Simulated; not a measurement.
Worked example: self-consistent single point of CaF (P6_3mc, 4 atoms in the cell) in the unnamed code.

Computed with LDA (PW92), PAW files made with PBE (plane waves; the unnamed code).

```xyz
4
Lattice="3.9532 0.0000 0.0000 -1.9766 3.4236 0.0000 0.0000 0.0000 6.4364" Properties=species:S:1:pos:R:3 pbc="T T T"
Ca     0.0000     2.2824     6.4356
Ca     1.9766     1.1412     3.2174
F      0.0000     2.2824     2.4144
F      1.9766     1.1412     5.6326
```

Reference input (self-consistent single point, DFT, PBEsol, plane waves, PAW files made with PBE): kpoints.mp_grid.grid = 13 13 7; hamiltonian.xc = pbesol; hamiltonian.pseudopotentials = {kind: paw} (the program's default PAW files); scf.occupations.method = gaussian; scf.occupations.width = 0.01 Ry. This run's input differs from it in these lines:

Unnamed-code input:
```diff
@@ -14,3 +14,3 @@
 hamiltonian:
-  xc: pbesol
+  xc: lda
   pseudopotentials: { paw: { folder: ./paw }, kind: paw }
```

Log, with long lists cut:

```
SCF iter   1: F=—  HF=-5150.336862 eV  |F-HF|=—  |Δ(HF+E_count)|=         —  Δρ=3.02e-1  dr2=7.89e1  ethr=3.10e-3  ⟨swp⟩=7.9  Hψ=10458  notcnv=0
all-band conjugate gradients solve this SCF's bands
preconditioner: auto → Kerker (q_TF=auto, 2.332 Å⁻¹)
SCF iter   2: F=—  HF=-5137.914800 eV  |F-HF|=—  |Δ(HF+E_count)|=    1.24e1  Δρ=3.15e-2  dr2=8.88e-1  ethr=3.10e-3  ⟨swp⟩=4.1  Hψ=5377  notcnv=0
   [... lines left out ...]
SCF iter   6: F=—  HF=-5137.649027 eV  |F-HF|=—  |Δ(HF+E_count)|=   7.24e-5  Δρ=2.14e-4  dr2=7.52e-5  ethr=1.75e-6  ⟨swp⟩=2.6  Hψ=3110  notcnv=0
SCF iter   7: F=—  HF=-5137.649009 eV  |F-HF|=—  |Δ(HF+E_count)|=   1.85e-5  Δρ=1.36e-4  dr2=1.83e-5  ethr=2.21e-7  ⟨swp⟩=2.9  Hψ=3154  notcnv=0
SCF iter   8: F=—  HF=-5137.649004 eV  |F-HF|=—  |Δ(HF+E_count)|=   4.64e-6  Δρ=3.32e-5  dr2=1.31e-6  ethr=5.37e-8  ⟨swp⟩=2.7  Hψ=2435  notcnv=0
SCF iter   9: F=-5137.649004 eV  HF=-5137.649004 eV  |F-HF|=1.67e-8  |Δ(HF+E_count)|=   2.81e-7  Δρ=6.24e-6  dr2=4.03e-8  ethr=2.94e-10  ⟨swp⟩=5.9  Hψ=10587  notcnv=0
SCF 1 converged in 9 iterations: F = -5137.649004 eV  dr2 = 4.03e-8
Free energy (F): -5137.649004 eV
Internal energy: -5137.613243 eV  (E = F + TS)
E sigma→0 (E₀):  -5137.631124 eV
Entropy (-TS):   -0.035761 eV (-8.940 meV/atom)
Fermi energy:    6.828454 eV
--- Forces (eV/Å), atoms counted from 1 ---
  atom   1  Ca     0.00000000    -0.00000000     0.00402155
  atom   2  Ca    -0.00000000     0.00000000     0.00402155
  atom   3  F      0.00000000    -0.00000000    -0.00404511
  atom   4  F     -0.00000000     0.00000000    -0.00404511
--- Stress (GPa, compression-positive) ---
       -3.656640      -0.000000       0.000000
        0.000000      -3.656640      -0.000000
        0.000000       0.000000      -4.018871
  P = ⅓ Tr σ = -3.7774 GPa (-37.774 kbar)
  The stress holds the Pulay correction. Without it, at fixed plane waves, as pw.x and ABINIT print it: P = -4.0192 GPa
```

The run converged in 9 iterations. Against the reference run the pressure goes from -1.49 to -3.78 GPa and the forces along c, small in both runs, reverse their sign (on Ca from -0.003 to 0.004 eV/Å).

The starting cell is a hypothetical one from a database of computed structures (the known solid calcium fluoride is CaF₂), without a prior relaxation at this level. With a pressure of about -4 GPa the cell is away from its equilibrium volume at this level. The unnamed code's pressure includes its estimate of the finite-basis (Pulay) stress. The run has no spin polarisation, and no magnetic state was tried. In this state the bands overlap at the Fermi energy, so the cell is metallic at this level.
